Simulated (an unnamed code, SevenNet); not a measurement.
**Fluorite SrF2: equilibrium lattice constant a by level of theory**

No measured value is used here.

| level (code) | value (Å) |
|---|---|
| SevenNet-l3i5 | 5.862 |
| LDA (unnamed code) | 5.663 |
| PBE (unnamed code) | 5.857 |
| PBE-D3(BJ) (unnamed code) | [?] |
| r²SCAN-D4 (unnamed code) | 5.780 |

Task: Fill in the missing entries.

Result: 
- PBE-D3(BJ) (unnamed code), value (Å): 5.817

Cutoffs differ between the levels. The unnamed code's density-functional and Hartree–Fock values are scalar-relativistic unless marked +SOC, with PAW data made under PBE.

Machine-learned potentials (SevenNet-l3i5) are trained on DFT data: a solid inside that data is no test of them.
